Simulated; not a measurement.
Start from BP in the zinc blende structure (space group F-43m, No. 216).

```
CELL_PARAMETERS angstrom
      0.00000     2.27418     2.27418
      2.27418     0.00000     2.27418
      2.27418     2.27418     0.00000
ATOMIC_POSITIONS crystal
  B  0.00000 0.00000 0.00000
  P  0.25000 0.25000 0.25000
```

Cartesian axes are those of the cell as printed.

All numbers come from plane-wave PAW DFT at the PBE level (unnamed code 420 eV), no spin-orbit coupling.

Perturbation: the cell is stretched by 1.00 % along z with no lateral relaxation; the atoms relax in the strained cell.

Question: Predict the stress tensor and what it implies for the stiffness.

Answer: Stress of the strained cell less that of the base (GPa, compression positive):
```
  -0.70    0.00    0.00
   0.00   -0.70    0.00
   0.00    0.00   -3.36
```

Then −Δσ_ii/ε with ε = 0.0100 gives relaxed-ion elastic constants: C33 ≈ 336 GPa, C13 ≈ 70 GPa and C23 ≈ 70 GPa.

Stability against distortions was not tested.
